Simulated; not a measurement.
Al on the Si site + 1 H in silicon. Level of theory: PBE, PAW (plane waves to 420 eV).

The input as run:

Input:
```yaml
crystal:
  lattice:
    - [10.94, 0.0, 0.0]
    - [0.0, 10.94, 0.0]
    - [0.0, 0.0, 10.94]
  atoms:
    - { symbol: Al, position: [0.0033944095, 0.0011293561, 0.0041571442] }
    - { symbol: Si, position: [-0.0045016735, 0.2498848556, 0.2531306527] }
    - { symbol: Si, position: [0.1279190556, 0.1229552263, 0.1291686117] }
    - { symbol: Si, position: [0.1242095458, 0.3751742905, 0.3751469335] }
    - { symbol: Si, position: [0.2519151982, 0.0048923659, 0.2515735569] }
    - { symbol: Si, position: [0.2547979021, 0.2483373472, 0.0020724455] }
    - { symbol: Si, position: [0.3752639521, 0.1255403569, 0.3744386372] }
    - { symbol: Si, position: [0.3747403249, 0.3743525173, 0.1245639732] }
    - { symbol: Si, position: [0.000785202, 0.0002041117, 0.4998636892] }
    - { symbol: Si, position: [-0.0044868848, 0.2529107873, 0.7512142865] }
    - { symbol: Si, position: [0.1250409733, 0.125559051, 0.6243978641] }
    - { symbol: Si, position: [0.124573969, 0.3749878272, 0.8742963425] }
    - { symbol: Si, position: [0.2551834329, 0.0004840594, 0.7482745959] }
    - { symbol: Si, position: [0.2495220131, 0.2505322941, 0.5004061724] }
    - { symbol: Si, position: [0.3745307637, 0.1255550338, 0.8753854078] }
    - { symbol: Si, position: [0.3752447714, 0.3753630439, 0.6256964701] }
    - { symbol: Si, position: [-0.0007984775, 0.5001979855, 0.0000044507] }
    - { symbol: Si, position: [-0.0008186211, 0.7446239032, 0.2507118646] }
    - { symbol: Si, position: [0.1245154712, 0.6256578753, 0.1249039981] }
    - { symbol: Si, position: [0.1256538228, 0.8745286538, 0.3748352792] }
    - { symbol: Si, position: [0.2500859853, 0.4993692782, 0.2505211343] }
    - { symbol: Si, position: [0.2553734439, 0.7489096528, 0.000128656] }
    - { symbol: Si, position: [0.3746418254, 0.6249430283, 0.3742615898] }
    - { symbol: Si, position: [0.3749301322, 0.8743416192, 0.1254883009] }
    - { symbol: Si, position: [0.0000728612, 0.5006005301, 0.5005575296] }
    - { symbol: Si, position: [0.0025393908, 0.7512270796, 0.7452962697] }
    - { symbol: Si, position: [0.1252590335, 0.624725337, 0.6242690784] }
    - { symbol: Si, position: [0.1290084288, 0.8780290036, 0.8771993055] }
    - { symbol: Si, position: [0.2504649355, 0.4993627215, 0.7497665572] }
    - { symbol: Si, position: [0.2498563565, 0.7507071151, 0.4996048555] }
    - { symbol: Si, position: [0.3755400346, 0.6248180295, 0.8744066757] }
    - { symbol: Si, position: [0.3757411176, 0.8747778664, 0.6247203826] }
    - { symbol: Si, position: [0.5002109434, -0.0007837473, 0.0001342663] }
    - { symbol: Si, position: [0.5006818667, 0.2504473428, 0.2501082895] }
    - { symbol: Si, position: [0.6245757797, 0.1247555576, 0.1256611124] }
    - { symbol: Si, position: [0.6247271739, 0.3756047528, 0.3754864406] }
    - { symbol: Si, position: [0.7466228324, 0.0020754372, 0.246209669] }
    - { symbol: Si, position: [0.749779617, 0.253541942, -0.0041815532] }
    - { symbol: Si, position: [0.8754289149, 0.1248323603, 0.3756816989] }
    - { symbol: Si, position: [0.8743801576, 0.3748389647, 0.1244836208] }
    - { symbol: Si, position: [0.5004733917, -0.0005053086, 0.5004442386] }
    - { symbol: Si, position: [0.4996773237, 0.2505572107, 0.7505120359] }
    - { symbol: Si, position: [0.6243351673, 0.1248625358, 0.6254646349] }
    - { symbol: Si, position: [0.6255243773, 0.375384358, 0.8744959347] }
    - { symbol: Si, position: [0.7544791713, -0.0030062974, 0.7490108036] }
    - { symbol: Si, position: [0.7507815838, 0.2502553737, 0.5000263729] }
    - { symbol: Si, position: [0.8778467653, 0.1287982605, 0.877747445] }
    - { symbol: Si, position: [0.8745112159, 0.3746064672, 0.6244680165] }
    - { symbol: Si, position: [0.5004727018, 0.5006537882, 0.0001609298] }
    - { symbol: Si, position: [0.5004675854, 0.7505159844, 0.2495619264] }
    - { symbol: Si, position: [0.6257353058, 0.6249849037, 0.1253686217] }
    - { symbol: Si, position: [0.624594337, 0.8751404581, 0.3757017788] }
    - { symbol: Si, position: [0.7502364903, 0.4994284735, 0.2505424152] }
    - { symbol: Si, position: [0.7485081004, 0.7500124081, -0.0052776312] }
    - { symbol: Si, position: [0.8757619583, 0.6249478289, 0.3753057485] }
    - { symbol: Si, position: [0.8696290567, 0.8761027729, 0.1251271588] }
    - { symbol: Si, position: [0.5005530041, 0.5005563721, 0.5002478326] }
    - { symbol: Si, position: [0.5001122779, 0.7497001033, 0.7492422137] }
    - { symbol: Si, position: [0.6250398858, 0.6241785748, 0.6249786861] }
    - { symbol: Si, position: [0.6253190362, 0.8754248879, 0.875628069] }
    - { symbol: Si, position: [0.7492874111, 0.5004042022, 0.7499250191] }
    - { symbol: Si, position: [0.7501050625, 0.7499503732, 0.5008144222] }
    - { symbol: Si, position: [0.8757719256, 0.6250639033, 0.8752771853] }
    - { symbol: Si, position: [0.8748332392, 0.8745053796, 0.6256358663] }
    - { symbol: H, position: [-0.0803264071, -0.0870790969, -0.0819974063] }
  host:
    repeats: [2, 2, 2]
    atoms:
      - { symbol: Si, position: [0.0, 0.0, 0.0] }
      - { symbol: Si, position: [0.0, 0.5, 0.5] }
      - { symbol: Si, position: [0.25, 0.25, 0.25] }
      - { symbol: Si, position: [0.25, 0.75, 0.75] }
      - { symbol: Si, position: [0.5, 0.0, 0.5] }
      - { symbol: Si, position: [0.5, 0.5, 0.0] }
      - { symbol: Si, position: [0.75, 0.25, 0.75] }
      - { symbol: Si, position: [0.75, 0.75, 0.25] }
basis:
  ecutwfc: 420
  ecutrho_ratio: 4
  xc_grid: 2
kpoints:
  mp_grid: { grid: [2, 2, 2], shift: [0.5, 0.5, 0.5] }
hamiltonian:
  xc: pbe
  dispersion: none
  pseudopotentials: { kind: paw }
scf:
  n_extra_bands: 10
  occupations: { method: fermi_dirac, width: 0.01 }
relax:
  f_tol: 0.02
  max_steps: 90
checkpoint:
  write: qp0m0.run
  write_every: 1000
output:
  forces: true
```

Output (later SCF tables left out, long numbers rounded):

```
Relaxation: its limit of steps is 90 (relax.max_steps)
WARN dft: RAYON_NUM_THREADS=4 ignored (pool sized by the plan → 4); use --threads N
Pseudopotentials: kind: paw
Pseudopotential: Al, paw, valence charge 3
Pseudopotential: Si, paw, valence charge 4
Pseudopotential: H, paw, valence charge 1
Functional definition: PBE
Crystal: 65 atoms, lattice volume = 1309.339 Å³
Basis set: ecut = 420 eV, 25677 PW (Γ), exchange–correlation on 150×150×150 points (8 copies of the dense FFT grid, shifted against one another)
Bands: 138, of which v1, the nominal top of the filled ones, is band 128 counted from 1 (127 counted from 0)
Symmetry: 1 space group operations
Space group: P1 (ITA 1), of the structure as read, at distance tolerance 1.1e-4 Å
k-points: 4 of 8 (time reversal used)
Initial density: superposition of atomic densities (neutral atoms: chi_scale 0, normalization atom), corrected by the library's trained network
Initial wavefunctions: pseudopotential atomic-orbital guess
Eigensolver: davidson
Functional: x = pbe(κ = 0.804, μ = 0.219515), c = pbe(β = 0.066725)
SCF iter   1: F=—  HF=-40606.462763 eV  |F-HF|=—  |Δ(HF+E_count)|=         —  Δρ=3.05e-3  dr2=3.59e-1  ethr=1.77e-3  ⟨swp⟩=7.0  Hψ=2889  notcnv=0
all-band conjugate gradients solve this SCF's bands
preconditioner: auto → Resta (q_TF=auto, 2.079 Å⁻¹)
SCF iter   2: F=—  HF=-40606.404544 eV  |F-HF|=—  |Δ(HF+E_count)|=   5.82e-2  Δρ=1.42e-3  dr2=6.96e-2  ethr=1.40e-4  ⟨swp⟩=3.0  Hψ=750  notcnv=0  defer=18
SCF iter   3: F=—  HF=-40606.392587 eV  |F-HF|=—  |Δ(HF+E_count)|=   1.20e-2  Δρ=3.55e-4  dr2=3.14e-3  ethr=2.72e-5  ⟨swp⟩=4.0  Hψ=961  notcnv=0  defer=21
SCF iter   4: F=—  HF=-40606.391787 eV  |F-HF|=—  |Δ(HF+E_count)|=   8.00e-4  Δρ=1.30e-4  dr2=6.87e-4  ethr=1.23e-6  ⟨swp⟩=2.0  Hψ=986  notcnv=0  defer=21
SCF iter   5: F=—  HF=-40606.391734 eV  |F-HF|=—  |Δ(HF+E_count)|=   5.34e-5  Δρ=3.55e-5  dr2=4.85e-5  ethr=2.68e-7  ⟨swp⟩=2.0  Hψ=832  notcnv=0  defer=21
SCF iter   6: F=-40606.391743 eV  HF=-40606.391747 eV  |F-HF|=4.61e-6  |Δ(HF+E_count)|=   1.34e-5  Δρ=1.17e-5  dr2=7.65e-6  ethr=3.91e-9  ⟨swp⟩=5.0  Hψ=2098  notcnv=0
SCF 1 converged in 6 iterations: F = -40606.391743 eV  dr2 = 7.65e-6
relax step   1: F+E_penalty+E_count = -40606.39174269 eV  Δ(F+E_penalty+E_count) = +0.000e0 eV  max|allowed force component| = 1.312e0 eV/Å  Δτ_max = 0.0000 Å  (6 SCF iters, dr2 threshold 1.00e-5 eV, accepted)
relax step   2: F+E_penalty+E_count = -40607.02019764 eV  Δ(F+E_penalty+E_count) = -6.285e-1 eV  max|allowed force component| = 5.748e-1 eV/Å  Δτ_max = 0.1947 Å  (4 SCF iters, dr2 threshold 1.00e-4 eV, accepted)
relax step   3: F+E_penalty+E_count = -40607.22551815 eV  Δ(F+E_penalty+E_count) = -2.053e-1 eV  max|allowed force component| = 6.429e-1 eV/Å  Δτ_max = 0.1954 Å  (4 SCF iters, dr2 threshold 2.07e-5 eV, accepted)
relax step   4: F+E_penalty+E_count = -40607.42839326 eV  Δ(F+E_penalty+E_count) = -2.029e-1 eV  max|allowed force component| = 8.453e-1 eV/Å  Δτ_max = 0.1953 Å  (4 SCF iters, dr2 threshold 7.93e-5 eV, accepted)
relax step   5: F+E_penalty+E_count = -40607.62637354 eV  Δ(F+E_penalty+E_count) = -1.980e-1 eV  max|allowed force component| = 8.910e-1 eV/Å  Δτ_max = 0.1951 Å  (4 SCF iters, dr2 threshold 1.00e-4 eV, accepted)
relax step   6: F+E_penalty+E_count = -40607.81743976 eV  Δ(F+E_penalty+E_count) = -1.911e-1 eV  max|allowed force component| = 5.572e-1 eV/Å  Δτ_max = 0.1951 Å  (4 SCF iters, dr2 threshold 1.00e-4 eV, accepted)
relax step   7: F+E_penalty+E_count = -40607.97664844 eV  Δ(F+E_penalty+E_count) = -1.592e-1 eV  max|allowed force component| = 6.024e-1 eV/Å  Δτ_max = 0.1955 Å  (4 SCF iters, dr2 threshold 1.00e-4 eV, accepted)
relax step   8: F+E_penalty+E_count = -40608.08571887 eV  Δ(F+E_penalty+E_count) = -1.091e-1 eV  max|allowed force component| = 1.603e-1 eV/Å  Δτ_max = 0.2000 Å  (4 SCF iters, dr2 threshold 1.00e-4 eV, accepted)
relax step   9: F+E_penalty+E_count = -40608.10724894 eV  Δ(F+E_penalty+E_count) = -2.153e-2 eV  max|allowed force component| = 1.958e-1 eV/Å  Δτ_max = 0.2000 Å  (6 SCF iters, dr2 threshold 1.82e-6 eV, accepted)
relax step  10: F+E_penalty+E_count = -40608.11333532 eV  Δ(F+E_penalty+E_count) = -6.086e-3 eV  max|allowed force component| = 8.946e-2 eV/Å  Δτ_max = 0.2000 Å  (5 SCF iters, dr2 threshold 2.71e-6 eV, accepted)
relax step  11: F+E_penalty+E_count = -40608.12085241 eV  Δ(F+E_penalty+E_count) = -7.517e-3 eV  max|allowed force component| = 3.968e-2 eV/Å  Δτ_max = 0.0818 Å  (5 SCF iters, dr2 threshold 1.67e-6 eV, accepted)
relax step  12: F+E_penalty+E_count = -40608.12116523 eV  Δ(F+E_penalty+E_count) = -3.128e-4 eV  max|allowed force component| = 8.367e-3 eV/Å  Δτ_max = 0.0184 Å  (5 SCF iters, accepted)
NSCF: frozen V_eff on 4 k-points
the band table was solved once a step of the walk had ended and its energy, with any forces and stress, was formed, with the checks that follow a solve (2786 …
SCF converged after 5 iterations
Stability not checked: this state was not tested for a lower state beside it, because too few of the mixer's solves of this state at the end of the SCF gave a …
Free energy (F): -40608.121165 eV
Harris-Foulkes:  -40608.121165 eV  (|F-HF|=1.06e-8)
Internal energy: -40608.121165 eV  (E = F + TS)
E sigma→0 (E₀):  -40608.121165 eV
Fermi energy:    6.339039 eV
--- Per-component energies (eV) ---
  E_band       = 255.771041
  E_kinetic    = 2568.481289
  E_local      = -1807.531633  (includes V_loc(G=0)·N_el)
  E_nonlocal   = 1645.739360
  E_hartree    = 493.921722
  E_xc         = -3520.248320
  E_vxc        = -2978.322917  (∫ρ·V_xc dr)
  E_paw        = -32773.285091  (= ΣΔE_a)
  E_vpaw       = -160.438053  (= ΣTr[D̂ρ^β])
  E_aug_tail   = -0.000916  (compensation charges beyond the density's cutoff)
  E_ewald      = -7215.197576
  E_smearing   = -0.000000  (= −TS)
  E_closure    = -0.000000  (closes the sum)
  Σ components = -40608.121165   (vs F -40608.121165, Δ=0.00e0)
  [band-id]    e_kinetic+e_local+e_nonlocal+2·e_hartree+e_vxc+e_vpaw+e_augmentation_tail = 255.770574   (vs E_band 255.771041, Δ=-4.67e-4)
--- Forces (eV/Å), atoms counted from 1 ---
  atom   1  Al     0.00045701    -0.00022585    -0.00140699
  atom   2  Si     0.00307192    -0.00031781    -0.00166672
  atom   3  Si    -0.00267625    -0.00597690     0.00598933
  atom   4  Si    -0.00144470     0.00341760     0.00021622
  atom   5  Si     0.00046151     0.00510683    -0.00013320
  atom   6  Si     0.00141613     0.00203319    -0.00508721
  atom   7  Si     0.00180574    -0.00636182    -0.00016405
  atom   8  Si     0.00201133     0.00130502     0.00208474
  atom   9  Si     0.00056485    -0.00036607     0.00194029
  atom  10  Si     0.00558594     0.00245200    -0.00183228
  atom  11  Si    -0.00001175    -0.00058374    -0.00110981
  atom  12  Si    -0.00320855    -0.00056706    -0.00020246
  atom  13  Si    -0.00060843     0.00598005    -0.00043764
  atom  14  Si    -0.00107604    -0.00066827     0.00221572
  atom  15  Si     0.00097364    -0.00193313    -0.00021144
  atom  16  Si    -0.00046864    -0.00148243    -0.00013476
  atom  17  Si     0.00149195    -0.00116704     0.00144280
  atom  18  Si     0.00275423    -0.00034066     0.00025166
  atom  19  Si    -0.00043806    -0.00031479    -0.00101323
  atom  20  Si    -0.00224092     0.00174073    -0.00102446
  atom  21  Si    -0.00171950     0.00072843     0.00114028
  atom  22  Si    -0.00211854     0.00129187    -0.00091805
  atom  23  Si     0.00096294    -0.00230109    -0.00003307
  atom  24  Si    -0.00180753     0.00328182    -0.00306516
  atom  25  Si     0.00591450     0.00015093    -0.00080999
  atom  26  Si     0.00514399     0.00208460    -0.00246089
  atom  27  Si    -0.00807612    -0.00058185    -0.00026510
  atom  28  Si    -0.00270955    -0.00207837     0.00398691
  atom  29  Si     0.00038312    -0.00253845    -0.00039845
  atom  30  Si    -0.00102936    -0.00033006    -0.00269332
  atom  31  Si     0.00167363    -0.00042380     0.00497609
  atom  32  Si     0.00153052     0.00089423     0.00008429
  atom  33  Si    -0.00096730    -0.00006429     0.00220140
  atom  34  Si     0.00034606    -0.00181419     0.00008745
  atom  35  Si    -0.00081215    -0.00069053     0.00156800
  atom  36  Si    -0.00200931     0.00128132    -0.00019218
  atom  37  Si    -0.00088610     0.00673115    -0.00276829
  atom  38  Si     0.00274661    -0.00226501    -0.00375758
  atom  39  Si     0.00159916    -0.00300915     0.00012574
  atom  40  Si     0.00213095    -0.00081941    -0.00357011
  atom  41  Si    -0.00099404     0.00836741    -0.00031553
  atom  42  Si    -0.00146515     0.00070394     0.00043926
  atom  43  Si    -0.00094282    -0.00658949    -0.00128660
  atom  44  Si     0.00107195     0.00237769     0.00269524
  atom  45  Si     0.00116951     0.00500022     0.00026676
  atom  46  Si    -0.00152216    -0.00041177    -0.00008334
  atom  47  Si    -0.00638579    -0.00414671     0.00489350
  atom  48  Si     0.00067352    -0.00050100     0.00205670
  atom  49  Si     0.00116892     0.00059967    -0.00363604
  atom  50  Si    -0.00072440     0.00049685     0.00204502
  atom  51  Si    -0.00280947     0.00048816    -0.00508252
  atom  52  Si     0.00194118    -0.00519117    -0.00001780
  atom  53  Si    -0.00111856    -0.00276349     0.00172073
  atom  54  Si    -0.00123207     0.00168098     0.00191340
  atom  55  Si     0.00127000     0.00209050     0.00256992
  atom  56  Si    -0.00204960    -0.00286942     0.00077037
  atom  57  Si     0.00160204     0.00122069     0.00014921
  atom  58  Si     0.00269755    -0.00261248     0.00009543
  atom  59  Si     0.00007138    -0.00021817    -0.00102270
  atom  60  Si    -0.00128069     0.00012449    -0.00054242
  atom  61  Si    -0.00400355     0.00040835    -0.00051270
  atom  62  Si    -0.00212890    -0.00066093     0.00105624
  atom  63  Si     0.00024934    -0.00217933     0.00152541
  atom  64  Si     0.00237360     0.00197324    -0.00058117
  atom  65  H      0.00367210     0.00136289    -0.00206902
  max |Σ_I F_I| component: 2.08e-5 eV/Å
--- Band table (eV) ---
--- Relaxed structure (12 steps of the walk, 12 accepted, 0 SCFs on fresh bases) ---
  F+E_penalty+E_count = -40608.12116523 eV   max|allowed force component| = 8.367e-3 eV/Å
  atoms:
    - { symbol: Al, position: [0.018358, 0.022869, -0.020422] }
    - { symbol: Si, position: [0.000705, 0.253928, 0.250770] }
    - { symbol: Si, position: [0.130333, 0.131309, 0.132258] }
    - { symbol: Si, position: [0.125446, 0.377476, 0.374602] }
    - { symbol: Si, position: [0.251575, 2.62237e-05, 0.250543] }
    - { symbol: Si, position: [0.250650, 0.251283, -0.000138] }
    - { symbol: Si, position: [0.375522, 0.124924, 0.374340] }
    - { symbol: Si, position: [0.375332, 0.375808, 0.122763] }
    - { symbol: Si, position: [-2.02489e-05, 0.000423, 0.498948] }
    - { symbol: Si, position: [-0.001941, 0.251378, 0.747172] }
    - { symbol: Si, position: [0.124889, 0.125630, 0.623662] }
    - { symbol: Si, position: [0.124146, 0.374329, 0.873785] }
    - { symbol: Si, position: [0.254358, -0.000274, 0.743533] }
    - { symbol: Si, position: [0.249708, 0.250500, 0.498356] }
    - { symbol: Si, position: [0.374214, 0.125622, 0.873011] }
    - { symbol: Si, position: [0.374414, 0.375448, 0.623492] }
    - { symbol: Si, position: [-0.000476, 0.500037, -0.001643] }
    - { symbol: Si, position: [0.000702, 0.743987, 0.254668] }
    - { symbol: Si, position: [0.124800, 0.625283, 0.122498] }
    - { symbol: Si, position: [0.124854, 0.875377, 0.374289] }
    - { symbol: Si, position: [0.250356, 0.500889, 0.247777] }
    - { symbol: Si, position: [0.250371, 0.750306, -0.002699] }
    - { symbol: Si, position: [0.374795, 0.625754, 0.373374] }
    - { symbol: Si, position: [0.374369, 0.875460, 0.123067] }
    - { symbol: Si, position: [0.000482, 0.499766, 0.499898] }
    - { symbol: Si, position: [0.000559, 0.750302, 0.747589] }
    - { symbol: Si, position: [0.124323, 0.624837, 0.623753] }
    - { symbol: Si, position: [0.132405, 0.872467, 0.865498] }
    - { symbol: Si, position: [0.249068, 0.499790, 0.748865] }
    - { symbol: Si, position: [0.249752, 0.749900, 0.498820] }
    - { symbol: Si, position: [0.374195, 0.624850, 0.873580] }
    - { symbol: Si, position: [0.378206, 0.875306, 0.619692] }
    - { symbol: Si, position: [0.498946, 0.000417, -0.002107] }
    - { symbol: Si, position: [0.499228, 0.250156, 0.248318] }
    - { symbol: Si, position: [0.623861, 0.126855, 0.121183] }
    - { symbol: Si, position: [0.624322, 0.374610, 0.373609] }
    - { symbol: Si, position: [0.750091, 0.004865, 0.247809] }
    - { symbol: Si, position: [0.747149, 0.253946, -0.002836] }
    - { symbol: Si, position: [0.876667, 0.126867, 0.374054] }
    - { symbol: Si, position: [0.874561, 0.375421, 0.123347] }
    - { symbol: Si, position: [0.502079, 0.000395, 0.495845] }
    - { symbol: Si, position: [0.499529, 0.250480, 0.748199] }
    - { symbol: Si, position: [0.623578, 0.124901, 0.622424] }
    - { symbol: Si, position: [0.623286, 0.377479, 0.872429] }
    - { symbol: Si, position: [0.747403, 4.85832e-05, 0.746381] }
    - { symbol: Si, position: [0.749568, 0.250135, 0.498701] }
    - { symbol: Si, position: [0.865746, 0.131380, 0.867520] }
    - { symbol: Si, position: [0.875112, 0.375882, 0.622480] }
    - { symbol: Si, position: [0.497947, 0.499694, -0.002586] }
    - { symbol: Si, position: [0.499492, 0.750782, 0.248043] }
    - { symbol: Si, position: [0.620899, 0.621680, 0.124192] }
    - { symbol: Si, position: [0.626677, 0.875843, 0.371212] }
    - { symbol: Si, position: [0.749218, 0.499364, 0.248716] }
    - { symbol: Si, position: [0.743128, 0.743851, -0.002745] }
    - { symbol: Si, position: [0.873777, 0.621787, 0.376922] }
    - { symbol: Si, position: [0.859737, 0.856015, 0.138110] }
    - { symbol: Si, position: [0.499548, 0.500312, 0.498347] }
    - { symbol: Si, position: [0.499129, 0.749950, 0.748161] }
    - { symbol: Si, position: [0.624538, 0.625755, 0.623097] }
    - { symbol: Si, position: [0.623673, 0.875385, 0.873106] }
    - { symbol: Si, position: [0.750137, 0.500902, 0.747548] }
    - { symbol: Si, position: [0.749878, 0.750808, 0.498400] }
    - { symbol: Si, position: [0.875374, 0.625288, 0.873123] }
    - { symbol: Si, position: [0.874836, 0.875478, 0.623572] }
    - { symbol: H, position: [-0.045224, -0.106284, 0.042186] }
```
